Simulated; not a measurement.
Cell and atoms of amorphous Al28O43Zn:

```
CELL_PARAMETERS angstrom
      9.54787    -0.03236    -0.01214
     -0.03236     9.35275    -0.24039
     -0.01214    -0.24039     8.84592
ATOMIC_POSITIONS crystal
  Al 0.74572 0.58972 0.30249
  Al 0.26940 0.58762 0.28103
  Al 0.34459 0.54053 0.81431
  Al 0.09610 0.79391 0.03100
  Al 0.62007 0.62783 0.96078
  Al 0.88661 0.62457 0.78491
  Al 0.59746 0.31900 0.78321
  Al 0.26118 0.29112 0.30366
  Al 0.94937 0.06854 0.03154
  Al 0.50882 0.12595 0.14450
  Al 0.75888 0.32239 0.04443
  Al 0.80606 0.36559 0.59037
  Al 0.61273 0.80176 0.64626
  Al 0.08224 0.50755 0.04341
  Al 0.29532 0.27219 0.93160
  Al 0.66614 0.08132 0.46334
  Al 0.50367 0.51789 0.50646
  Al 0.31483 0.77903 0.51681
  Al 0.97887 0.28787 0.81857
  Al 0.99483 0.63222 0.46944
  Al 0.17072 0.03055 0.79022
  Al 0.68531 0.05384 0.80572
  Al 0.54900 0.82262 0.26747
  Al 0.10701 0.10958 0.48168
  Al 0.89175 0.29549 0.31109
  Al 0.39320 0.07141 0.60470
  Al 0.88925 0.88772 0.29813
  Al 0.40916 0.86089 0.94436
  O  0.61557 0.17689 0.97848
  O  0.56305 0.15226 0.65446
  O  0.28955 0.16030 0.46239
  O  0.99619 0.92090 0.13572
  O  0.99388 0.96256 0.44222
  O  0.85891 0.98889 0.87393
  O  0.39236 0.73209 0.32679
  O  0.54621 0.90723 0.82140
  O  0.74571 0.41126 0.22724
  O  0.34730 0.22425 0.11992
  O  0.98325 0.65872 0.95174
  O  0.47501 0.89750 0.53367
  O  0.78613 0.23963 0.77489
  O  0.89395 0.46987 0.44156
  O  0.21880 0.88232 0.91429
  O  0.09453 0.15613 0.94417
  O  0.80836 0.21054 0.46630
  O  0.22671 0.93252 0.61364
  O  0.94035 0.38174 0.00114
  O  0.17349 0.65600 0.44769
  O  0.62692 0.42134 0.61331
  O  0.72781 0.95270 0.61559
  O  0.19018 0.66877 0.12033
  O  0.39174 0.62739 0.64003
  O  0.37997 0.44471 0.37279
  O  0.63241 0.65568 0.46184
  O  0.05543 0.15257 0.67522
  O  0.47061 0.93421 0.12155
  O  0.95529 0.72483 0.64115
  O  0.70760 0.68711 0.79166
  O  0.54953 0.15105 0.33259
  O  0.07132 0.23574 0.34337
  O  0.70842 0.92555 0.32052
  O  0.90122 0.69995 0.31125
  O  0.64689 0.68326 0.15476
  O  0.42641 0.37600 0.82924
  O  0.43509 0.66791 0.93832
  O  0.32940 0.12418 0.79963
  O  0.84541 0.17492 0.14906
  O  0.19221 0.44049 0.88575
  O  0.66708 0.44889 0.93435
  O  0.93481 0.44778 0.71724
  O  0.17089 0.43333 0.20237
  Zn 0.92576 0.93215 0.65220
```

Methods: PBE, scalar-relativistic without spin-orbit coupling; r2SCAN, scalar-relativistic without spin-orbit coupling; HSE06, scalar-relativistic without spin-orbit coupling. Neutral PBE cell, which sets geometry, pressure and energy: sampling: a 2×2×2 Γ-centred mesh; Fermi-Dirac width 0.02 eV; no spin polarisation. Exact exchange is cut at the faces of this 9 Å cell, which leaves hybrid gaps a finite-size error.

It comes from a melt-quench run on a machine-learned potential (CHGNet), relaxed afterwards by DFT. O atoms were pushed apart during the dynamics, to hinder bonds among them. The hot cell started wider than the set density and was brought back towards it in steps. It is the lowest in DFT energy of 2 quenches. It is a model cell: composition and starting density were chosen by hand, and all elements were melted together. No dispersion term was used. The simulated quench is rapid and tends to freeze in more defects than a deposited or slowly cooled glass has. One small periodic cell is one sample of the glass; other quenches scatter about these values. The volume was held where the preparation left it and the shape relaxed.

Question: Give the pressure, the energy against reference phases and the spacing of the highest filled and lowest empty levels.

Answer: 
* **Pressure on a 2×2×2 Γ-centred mesh**: 0.97 GPa
* **Largest force and stress component on that mesh (the relaxation ran on the zone centre alone)**: 0.06 eV/Å and 1.1 GPa
* **Energy relative to corundum + Al2ZnO4 (Fd-3m) (lowest mix at this level among the phases computed, not always the ambient ones)**: 0.165 eV/atom
* **Level gap on a 2×2×2 Γ-centred mesh (PBE)**: 2.97 eV
* **Level gap at the zone centre (PBE)**: 2.95 eV
* **Level gap at the zone centre (r2SCAN)**: 3.52 eV
* **Level gap at the zone centre (HSE06)**: 4.60 eV
* **Distance between the nearest levels spread over more than a fifth of the atoms or a third of the atoms of their main element (six at least) (PBE, zone centre)**: 3.50 eV

Question: At PBE and the zone centre, how localised are the states just below and above the Fermi level (participation number: the atoms over which a state spreads)?

Answer: The highest filled state is spread over 2.2 atoms' worth, largest on O59, with weights by element (charge in smoothed Voronoi cells) O 0.94, Al 0.06, Zn 0.00. The lowest empty state is spread over 40.7 atoms' worth, largest on Zn72, with weights by element (charge in smoothed Voronoi cells) O 0.56, Al 0.37, Zn 0.07.

At PBE the levels at the filled edge of the gap are localised (band-tail or defect states), and the nearest spread-out levels lie 3.5 eV apart at the zone centre.

Bonds are counted up to Al-Al 2.66 Å, Al-O 2.30 Å, Al-Zn 2.67 Å, O-O 1.58 Å, O-Zn 2.26 Å, Zn-Zn 2.68 Å. Two cations that share two anions don't count as bonded, nor two that share one unless they lie closer than Al-Al 2.59 Å, Al-Zn 2.60 Å, Zn-Zn 2.61 Å.

Added carriers, by PBE, scalar-relativistic without spin-orbit coupling on the zone centre alone. Charged cells keep the cell fixed and stand in a uniform background, with no image correction, at a width of 0.01 eV; where the count is odd the moment is locked at 1 μB, unless the neutral cell bore moments. Each starts from the undistorted neutral geometry alone. PBE's self-interaction favours spread-out carriers, so it can miss traps that a hybrid finds.

Question: What happens at PBE when the cell takes an extra electron and the atoms relax?

Answer: Relaxation lowers the charged cell by 0.32 eV. The largest moves are O34 0.32 Å, O55 0.23 Å, O40 0.19 Å, Zn72 0.19 Å. The level that holds the added charge spreads over 9.7 atoms' worth, most on Zn72 (weight 0.22): a partly localised carrier. Bonds formed: Al23-O40. Made neutral again at that geometry, the cell lies +0.83 eV from the neutral start.

Question: What happens at PBE when the cell takes a hole and the atoms relax?

Answer: Relaxation lowers the charged cell by 0.21 eV. The largest moves are O59 0.12 Å, O42 0.11 Å, Al24 0.10 Å, Al16 0.09 Å. The level that was emptied spreads over 3.3 atoms' worth, most on O59 (weight 0.52): a localised (trapped) carrier, which neighbours of that atom can share. Bonds broken: Al1-O42. Made neutral again at that geometry, the cell lies +0.36 eV from the neutral start.
